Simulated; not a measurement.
**Pairs of forms: r2SCAN from PBE**

Each row is the energy of the first form less that of the second, per atom. Values in meV/atom. Rows that turn metallic or change their spin order or moment between the two levels are left out.

Plane-wave PAW calculations with the program, its default PAW set, cutoff 420 eV, 500 eV for r2SCAN. The structures are at rest with PBE; other levels are single points on them. Neutral cells; Fermi-Dirac smearing of at most 0.10 eV in the solids, energies taken to zero width. The lattices are those relaxed with PBE, so at other levels the solids can be strained, which adds to the spread. A dispersion term (D3(BJ), or D4 for r2SCAN) was computed beside these levels and is taken off wherever the name lacks it. Nuclei at rest; no vibrational terms. The runs are scalar-relativistic, without spin-orbit coupling. The d electrons get no Hubbard U. Runs with 4f elements can settle in higher electronic states, so these values are less sure. † marks rows with a model cell or a structure that isn't matched here to a measured phase.
- No phonons were computed, so the higher form may be unstable once its symmetry is let go (row 1; row 2; row 3; row 5; row 6; row 7; row 8).
- A relaxation runs on a coarser mesh than the energies (row 4).

```json
[
 {"system": "1. ZrTa (Pmma) less ZrTa (CsCl type) †", "spin state with PBE": "solids without spin", "PBE": "-49", "r2SCAN": "-69"},
 {"system": "2. W (diamond) less W (bcc) †", "spin state with PBE": "solids without spin", "PBE": "2654", "r2SCAN": "2841"},
 {"system": "3. Pt (diamond) less Pt (fcc) †", "spin state with PBE": "solids without spin", "PBE": "1073", "r2SCAN": "1130"},
 {"system": "4. CeTaN3 (R3c) less CeTaN3 (Pnma) †", "spin state with PBE": "no moments", "PBE": "15", "r2SCAN": "18"},
 {"system": "5. Ta (diamond) less Ta (bcc) †", "spin state with PBE": "solids without spin", "PBE": "2897", "r2SCAN": "3132"},
 {"system": "6. Cd (diamond) less Cd (hcp) †", "spin state with PBE": "solids without spin", "PBE": "330", "r2SCAN": "419"},
 {"system": "7. Rh (diamond) less Rh (fcc) †", "spin state with PBE": "no moments", "PBE": "1110", "r2SCAN": "1124"},
 {"system": "8. Nb (diamond) less Nb (bcc) †", "spin state with PBE": "solids without spin", "PBE": "2533", "r2SCAN": "?"}
]
```

Question: Fit a straight line of the r2SCAN value against the PBE value to the complete rows and predict the withheld entry. Take the line through the origin.

Answer: With x = the PBE value and y = the r2SCAN value, the seven complete rows give Σx = 8030, Σy = 8595, Σx² = 17931280, Σxy = 19215469. A row's sign hangs on the direction in which it is written, so the line goes through the origin, with slope b = Σxy/Σx² = 1.072. The fitted rows themselves scatter about the line by 38 meV/atom (root mean square; median size 20), most for row 7 (-66). For row 8, x = 2533 gives y = (1.072) × (2533) = 2715 meV/atom. The run itself gives 2678 meV/atom, so the line misses by 37 meV/atom.
